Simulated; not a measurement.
The reference is BaZrO3 in the cubic perovskite structure (space group Pm-3m, No. 221; a = 4.2272 Å). Axes: x, y, z lie along the cube axes.

Level of theory: PBE (PAW; 420 eV plane waves; without spin-orbit coupling).

A first run, uniaxial strain ε_zz = −2.08 %, gives secant values C11 ≈ 330 GPa and C12 ≈ 83 GPa from its stress. A second run applies uniaxial stress, 2 GPa compression along x.

Question: What does linear elasticity predict for Young's modulus in the second run, and what does the run give?

Answer: Linear elasticity: (C11 − C12)(C11 + 2 C12)/(C11 + C12) = 300 GPa. The run gives 270 GPa; any difference comes from nonlinear terms at these strains and numerical noise.

Beyond what the load breaks, stability against distortions was not tested.
